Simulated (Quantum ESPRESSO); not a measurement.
# Quantum ESPRESSO run on HfMg14Bi (Amm2, 16 atoms in the cell): self-consistent single point

Level of theory: LDA (PW92), PseudoDojo standard norm-conserving (LDA) pseudopotentials (plane waves; Quantum ESPRESSO).

Input:

```fortran
&control
  calculation = 'scf',
  outdir = './out',
  pseudo_dir = './',
  verbosity = 'high',
  tprnfor = .true.,
  tstress = .true.,
/
&system
  ibrav = 0,
  nat = 16,
  ntyp = 3,
  ecutwfc = 85,
  occupations = 'smearing',
  smearing = 'cold',
  degauss = 0.0036749,
/
&electrons
  conv_thr = 1.0d-10,
/
ATOMIC_SPECIES
Mg    24.3050  Mg.upf
Hf   178.4900  Hf.upf
Bi   208.9804  Bi.upf
CELL_PARAMETERS angstrom
  10.3918700000     0.0000000000     0.0000000000
   0.0000000000     3.1729900000     5.5820150000
   0.0000000000    -3.1729900000     5.5820150000
ATOMIC_POSITIONS crystal
Mg    0.0000000000    0.1668600000    0.1668600000
Mg    0.0000000000    0.6669200000    0.6669200000
Mg    0.5000000000    0.1643600000    0.6686400000
Mg    0.5000000000    0.6686400000    0.1643600000
Mg    0.0000000000    0.1666700000    0.6669900000
Mg    0.0000000000    0.6669900000    0.1666700000
Mg    0.2469000000    0.3379700000    0.8271300000
Mg    0.7531000000    0.8271300000    0.3379700000
Mg    0.7531000000    0.3379700000    0.8271300000
Mg    0.2469000000    0.8271300000    0.3379700000
Mg    0.2465500000    0.3357600000    0.3357600000
Mg    0.7534500000    0.3357600000    0.3357600000
Mg    0.2512700000    0.8315800000    0.8315800000
Mg    0.7487300000    0.8315800000    0.8315800000
Hf    0.5000000000    0.6664900000    0.6664900000
Bi    0.5000000000    0.1681600000    0.1681600000
K_POINTS automatic
2 4 4  1 1 1
```

Output, abridged:

```
     Message from routine setup:
     using ibrav=0 with symmetry is DISCOURAGED, use correct ibrav instead
     G-vector sticks info
     --------------------
     sticks:   dense  smooth     PW     G-vecs:    dense   smooth      PW
     Sum        6449    6449   1757               263053   263053   37443

     bravais-lattice index     =            0
     lattice parameter (alat)  =      19.6378  a.u.
     unit-cell volume          =    2484.1625 (a.u.)^3
     number of atoms/cell      =           16
     number of atomic types    =            3
     number of electrons       =       167.00
     number of Kohn-Sham states=          101
     kinetic-energy cutoff     =      85.0000  Ry
     charge density cutoff     =     340.0000  Ry
     scf convergence threshold =      1.0E-10
     mixing beta               =       0.7000
     number of iterations used =            8  plain     mixing
     Exchange-correlation= SLA  PW   NOGX NOGC
                           (   1   4   0   0   0   0   0)

     crystal axes: (cart. coord. in units of alat)
               a(1) = (   1.000000   0.000000   0.000000 )
               a(2) = (   0.000000   0.305334   0.537152 )
               a(3) = (   0.000000  -0.305334   0.537152 )

     reciprocal axes: (cart. coord. in units 2 pi/alat)
               b(1) = (  1.000000  0.000000 -0.000000 )
               b(2) = ( -0.000000  1.637552  0.930835 )
               b(3) = (  0.000000 -1.637552  0.930835 )

     ./Mg.upf
     Pseudo is Norm-conserving, Zval = 10.0
     Using radial grid of 1510 points,  4 beta functions with:

     ./Hf.upf
     Pseudo is Norm-conserving + core correction, Zval = 12.0
     Using radial grid of 1618 points,  8 beta functions with:

     ./Bi.upf
     Pseudo is Norm-conserving + core correction, Zval = 15.0
     Using radial grid of 1456 points,  8 beta functions with:

     atomic species   valence    mass     pseudopotential
   [... lines left out ...]
        11        Mg     tau(  11) = (  0.2465500  0.3357600  0.3357600  )
        12        Mg     tau(  12) = (  0.7534500  0.3357600  0.3357600  )
        13        Mg     tau(  13) = (  0.2512700  0.8315800  0.8315800  )
        14        Mg     tau(  14) = (  0.7487300  0.8315800  0.8315800  )
        15        Hf     tau(  15) = (  0.5000000  0.6664900  0.6664900  )
        16        Bi     tau(  16) = (  0.5000000  0.1681600  0.1681600  )

     number of k points=     6  Marzari-Vanderbilt smearing, width (Ry)=  0.0037
                       cart. coord. in units 2pi/alat
        k(    1) = (   0.2500000   0.0000000   0.2327088), wk =   0.2500000
        k(    2) = (   0.2500000  -0.4093879   0.4654175), wk =   0.5000000
        k(    3) = (   0.2500000   0.8187758  -0.2327088), wk =   0.5000000
        k(    4) = (   0.2500000   0.4093879   0.0000000), wk =   0.2500000
        k(    5) = (   0.2500000   0.0000000   0.6981263), wk =   0.2500000
        k(    6) = (   0.2500000   1.2281637   0.0000000), wk =   0.2500000

     Dense  grid:   263053 G-vectors     FFT dimensions: ( 120,  72,  72)

     Initial potential from superposition of free atoms

     starting charge     166.9878, renormalised to     167.0000
     Self-consistent Calculation

     iteration #  1     ecut=    85.00 Ry     beta= 0.70
     Davidson diagonalization with overlap

---- Real-time Memory Report at c_bands before calling an iterative solver
           632 MiB given to the printing process from OS
           569 MiB allocation reported by mallinfo(arena+hblkhd)
------------------
     ethr =  1.00E-02,  avg # of iterations =  4.2

     Threshold (ethr) on eigenvalues was too large:
     Diagonalizing with lowered threshold

     Davidson diagonalization with overlap

---- Real-time Memory Report at c_bands before calling an iterative solver
           797 MiB given to the printing process from OS
           578 MiB allocation reported by mallinfo(arena+hblkhd)
------------------
     ethr =  2.31E-04,  avg # of iterations =  4.7

     total energy              =   -1935.81609833 Ry
     estimated scf accuracy    <       0.37181063 Ry

     iteration #  2     ecut=    85.00 Ry     beta= 0.70
     Davidson diagonalization with overlap

   [... rest of iteration 2 and start of iteration 3 left out ...]
------------------
     ethr =  2.23E-04,  avg # of iterations =  7.0

     total energy              =   -1935.99292999 Ry
     estimated scf accuracy    <       0.28501836 Ry

   [... 8 blocks of this kind left out ...]

     iteration # 12     ecut=    85.00 Ry     beta= 0.70
     Davidson diagonalization with overlap

---- Real-time Memory Report at c_bands before calling an iterative solver
           926 MiB given to the printing process from OS
           712 MiB allocation reported by mallinfo(arena+hblkhd)
------------------
     ethr =  4.11E-13,  avg # of iterations =  2.2

     total energy              =   -1936.04172929 Ry
     estimated scf accuracy    <          1.6E-10 Ry

     iteration # 13     ecut=    85.00 Ry     beta= 0.70
     Davidson diagonalization with overlap

---- Real-time Memory Report at c_bands before calling an iterative solver
           926 MiB given to the printing process from OS
           712 MiB allocation reported by mallinfo(arena+hblkhd)
------------------
     ethr =  1.00E-13,  avg # of iterations =  2.0
     End of self-consistent calculation

          k = 0.2500 0.0000 0.2327 ( 32906 PWs)   bands (ev):

   -68.8827 -68.8827 -68.7743 -68.7583 -68.7572 -68.7287 -68.6370 -68.6370
   -68.6359 -68.6359 -68.5511 -68.5499 -68.5145 -68.5145 -55.9380 -36.3221
   -36.3220 -36.3105 -36.3105 -36.3086 -36.3085 -36.2225 -36.2080 -36.2076
   -36.1987 -36.1943 -36.1910 -36.1853 -36.1832 -36.1816 -36.1713 -36.1582
   -36.1560 -36.0916 -36.0911 -36.0802 -36.0800 -36.0768 -36.0764 -36.0749
   -36.0747 -36.0555 -36.0553 -36.0467 -36.0467 -36.0194 -36.0096 -35.9958
   -35.9938 -35.9593 -35.9569 -35.9566 -35.9562 -35.9511 -35.9422 -35.9351
   -35.9348 -24.6149 -24.4772 -24.4655 -16.1455 -16.1371 -16.1127 -16.0988
   -16.0924  -4.8215   0.1019   1.0267   2.0887   3.0953   3.3520   3.7357
     3.7644   4.2026   4.3831   4.6308   4.7069   4.8640   5.3565   5.4838
     5.6594   5.6995   5.7884   6.0435   6.2671   6.5365   6.8889   7.1018
     7.2027   7.4950   7.8486   8.0864   8.2610   8.5017   8.8353   9.1402
     9.4702   9.5144   9.7989  10.2561  10.5287

     occupation numbers
     1.0000   1.0000   1.0000   1.0000   1.0000   1.0000   1.0000   1.0000
     1.0000   1.0000   1.0000   1.0000   1.0000   1.0000   1.0000   1.0000
     1.0000   1.0000   1.0000   1.0000   1.0000   1.0000   1.0000   1.0000
     1.0000   1.0000   1.0000   1.0000   1.0000   1.0000   1.0000   1.0000
     1.0000   1.0000   1.0000   1.0000   1.0000   1.0000   1.0000   1.0000
     1.0000   1.0000   1.0000   1.0000   1.0000   1.0000   1.0000   1.0000
     1.0000   1.0000   1.0000   1.0000   1.0000   1.0000   1.0000   1.0000
     1.0000   1.0000   1.0000   1.0000   1.0000   1.0000   1.0000   1.0000
     1.0000   1.0000   1.0000   1.0000   1.0000   1.0000   1.0000   1.0000
     1.0000   1.0000   1.0000   1.0000   1.0000   1.0000   1.0000   1.0000
     1.0000   1.0000   1.0000   1.0000   1.0000   1.0228   0.0000   0.0000
     0.0000   0.0000   0.0000   0.0000   0.0000   0.0000   0.0000   0.0000
     0.0000   0.0000   0.0000   0.0000   0.0000

          k = 0.2500-0.4094 0.4654 ( 32877 PWs)   bands (ev):

   [... lines left out ...]
     the Fermi energy is     6.6486 ev
!    total energy              =   -1936.04172929 Ry
   [... lines left out ...]
     atom    4 type  1   force =     0.00000000   -0.00044397    0.00012647
     atom    5 type  1   force =     0.00000000   -0.00121303    0.00057631
     atom    6 type  1   force =     0.00000000    0.00121303    0.00057631
     atom    7 type  1   force =     0.00318796    0.00404632    0.00137615
     atom    8 type  1   force =    -0.00318796   -0.00404632    0.00137615
     atom    9 type  1   force =    -0.00318796    0.00404632    0.00137615
     atom   10 type  1   force =     0.00318796   -0.00404632    0.00137615
     atom   11 type  1   force =     0.00068371    0.00000000    0.00097038
     atom   12 type  1   force =    -0.00068371    0.00000000    0.00097038
     atom   13 type  1   force =     0.00351404    0.00000000   -0.00498250
     atom   14 type  1   force =    -0.00351404    0.00000000   -0.00498250
     atom   15 type  2   force =     0.00000000    0.00000000   -0.00188053
     atom   16 type  3   force =     0.00000000    0.00000000    0.00319405

     Total force =     0.014469     Total SCF correction =     0.000020

          total   stress  (Ry/bohr**3)                   (kbar)     P=      -25.61
  -0.00013189   0.00000000   0.00000000          -19.40        0.00        0.00
   0.00000000  -0.00017809  -0.00000000            0.00      -26.20       -0.00
   0.00000000   0.00000000  -0.00021234            0.00        0.00      -31.24

   JOB DONE.
```

The run converged in 13 iterations.

The starting cell comes from a database of computed structures (which also holds hypothetical and non-ambient phases and stackings), without a prior relaxation at this level.

Cost on one core of a shared machine: roughly 10 min.
